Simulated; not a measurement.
## (MgSe)7/(CuBr)7 zinc blende (110) superlattice on CuBr (MgSe held in this type, which need not be the stable form)

A (110) superlattice of 7 layers of MgSe and 7 of CuBr (both in the zinc blende type), in-plane lattice that of CuBr; the cell holds Mg7Se7Cu7Br7 (MgSe held in this type, which need not be the stable form). Offsets are the edge of CuBr less that of MgSe.

Method: PBE (plane waves to 420 eV, PAW). No spin–orbit coupling; PBE gaps are too small against experiment. Its k-point mesh 6×4×1, Fermi–Dirac width 0.01 eV.

```
Property                                                                                Result
-----------------------------------------------------------------------  ---------------------
period                                                                                 29.70 Å
in-plane lattice vector                                                                4.047 Å
strain of bulk MgSe held on this lattice, in plane and along the normal  -4.54 %, then +4.60 %
PBE gap of the superlattice over the mesh and listed points off it                     0.75 eV
valence offset, CuBr less MgSe (PBE)                                                  +1.23 eV
```

```
CELL_PARAMETERS angstrom
      4.04673     0.00000     0.00000
      0.00000     5.72253     0.00000
      0.00000     0.00000    29.69983
ATOMIC_POSITIONS crystal
  Mg 0.00000 0.98773 0.99954
  Se 0.50000 0.25127 0.99809
  Mg 0.50000 0.47802 0.07275
  Se 0.00000 0.74907 0.07284
  Mg 0.00000 0.97972 0.14753
  Se 0.50000 0.24981 0.14763
  Mg 0.50000 0.47973 0.22223
  Se 0.00000 0.74992 0.22223
  Mg 0.00000 0.97972 0.29693
  Se 0.50000 0.24981 0.29683
  Mg 0.50000 0.47802 0.37171
  Se 0.00000 0.74907 0.37162
  Mg 0.00000 0.98773 0.44492
  Se 0.50000 0.25127 0.44637
  Cu 0.50000 0.48391 0.51091
  Br 0.00000 0.74947 0.52061
  Cu 0.00000 0.02151 0.58695
  Br 0.50000 0.26605 0.58554
  Cu 0.50000 0.51377 0.65382
  Br 0.00000 0.76463 0.65419
  Cu 0.00000 0.01505 0.72223
  Br 0.50000 0.26539 0.72223
  Cu 0.50000 0.51377 0.79064
  Br 0.00000 0.76463 0.79027
  Cu 0.00000 0.02151 0.85751
  Br 0.50000 0.26605 0.85892
  Cu 0.50000 0.48391 0.93355
  Br 0.00000 0.74947 0.92385
```
